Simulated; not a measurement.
Consider ZnS in the wurtzite structure (space group P6_3mc, No. 186; a = 3.8451 Å, c = 6.3057 Å). Axes: x lies along a and z along c of the hexagonal cell.

Perturbation: the cell is stretched by 3.20 % along z with no lateral relaxation; the atoms relax in the strained cell.

Levels (PAW): PBE (420 eV, no spin-orbit coupling); PBE+SOC (420 eV, noncollinear with spin-orbit coupling).

The geometry is relaxed with PBE.

| Item | Value |
|---|---|
| PBE lowest conduction level above the VBM at special points | Γ 1.85 eV; L 3.39 eV; A 3.45 eV; M 3.79 eV |
| PBE valence-band top at Γ | 0.00, 0.00, -0.22 eV |

Problem. How does going to PBE+SOC change the lowest conduction level above the VBM at special points and the valence-band top at Γ, and what is the hole mass of the topmost valence band with PBE+SOC?

Solution. The lowest conduction level above the VBM at special points changes from Γ 1.85 eV; L 3.39 eV; A 3.45 eV; M 3.79 eV to Γ 1.82 eV; L 3.37 eV; A 3.43 eV; M 3.77 eV; the hole mass with PBE+SOC is 1.8 mₑ along z, 0.30 mₑ across (at Γ); the valence-band top at Γ (three highest Kramers pairs, from the VBM) becomes 0.00, -0.04, -0.24 eV (PBE: 0.00, 0.00, -0.22 eV).

Single points use the geometry relaxed with PBE. The spin-orbit shifts are approximate. The levels and masses belong to the bands next to the band gap. Effective masses come from finite differences of ±0.01 Å⁻¹. Whether these cells are dynamically stable was not tested.
